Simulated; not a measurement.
The parent structure is KMgF₃ in the cubic perovskite structure (space group Pm-3m, No. 221; a = 3.9913 Å). Axes: x, y, z lie along the cube axes.

Modification: compressive biaxial strain of 0.95 % in the plane normal to [111], as in epitaxy on a mismatched substrate; the out-of-plane cell vector and the atoms relax.

Levels (PAW): PBEsol (420 eV, without spin-orbit coupling); HSE06 (420 eV, no SOC).

The geometry is relaxed with PBEsol.

```
Property          Result
---------------  -------
PBEsol band gap  7.21 eV
```

With HSE06 at the same geometry, the band gap goes up by 2.436 eV, from 7.21 eV to 9.64 eV.

Single points use the geometry relaxed with PBEsol. HSE06 gaps are upper bounds (no full band path). Stability against distortions was not tested.
